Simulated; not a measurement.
Levels about the gap of amorphous Si32N40 (72 atoms in a cell of 829 Å³, 2.92 g/cm³; zone centre alone, so wide bands show as single levels with stretches between that a denser mesh fills), at the geometry that PBE relaxed, where it gives 0.0 GPa on a denser mesh. The participation number counts the atoms over which a state spreads; weights are charges in smoothed Voronoi cells. The levels come from a single point, so bond lengths are those of that geometry. Method of the levels: PBE, scalar-relativistic without spin-orbit coupling. Sampling: the zone centre alone; Fermi-Dirac width 0.02 eV; no spin polarisation. The usual formal charges leave 8 electrons over, so the level spacing at the Fermi energy parts defect or band states and needn't be the band gap. At PBE the levels at the filled edge of the gap are localised (band-tail or defect states), while the lowest empty levels spread over many more atoms.

It comes from a melt-quench run on a machine-learned potential (CHGNet), relaxed afterwards by DFT. N atoms were pushed apart under 1.9 Å during the dynamics, to hinder bonds among them. The hot cell was widened where its pressure passed 15 GPa and brought back towards the set density. It is the lowest in DFT energy of 8 quenches. It is a model cell: composition and starting density were chosen by hand, and all elements were melted together. No dispersion term was used. Its density started from a set value of 2.88 and ended at 2.92 g/cm³. The quench (nominally 300 K/ps over its main leg) was far faster than any real one, so the model tends to hold more defects than a real film. Values belong to this one cell and scatter from quench to quench. Volume and shape were free in the relaxation.

```tsv
E - E(highest filled), eV	filling	participation number	largest on	weight N	weight Si
-1.97	filled	17.7	N, 3 neighbours	0.90	0.10
-1.78	filled	21.7	N, 3 neighbours	0.76	0.24
-1.59	filled	17.4	N, 3 neighbours	0.74	0.26
-1.33	filled	6.7	N, 3 neighbours	0.83	0.17
-1.09	filled	7.0	Si, 3 neighbours	0.45	0.55
-0.67	filled	10.9	Si, 4 neighbours	0.43	0.57
0.00	filled	5.7	Si, 3 neighbours	0.39	0.61
1.71	empty	26.7	Si, 5 neighbours	0.42	0.58
1.96	empty	40.6	Si, 4 neighbours	0.48	0.52
2.17	empty	23.8	Si, 4 neighbours	0.44	0.56
2.45	empty	30.1	Si, 3 neighbours	0.43	0.57
2.55	empty	41.9	Si, 3 neighbours	0.43	0.57
2.57	empty	29.4	Si, 4 neighbours	0.41	0.59
2.79	empty	47.8	Si, 4 neighbours	0.45	0.55
```

Most localised among these is the filled level at +0.00 eV, on a Si atom, which has 3 neighbours (N 1.80 Å, N 1.89 Å, N 2.05 Å).
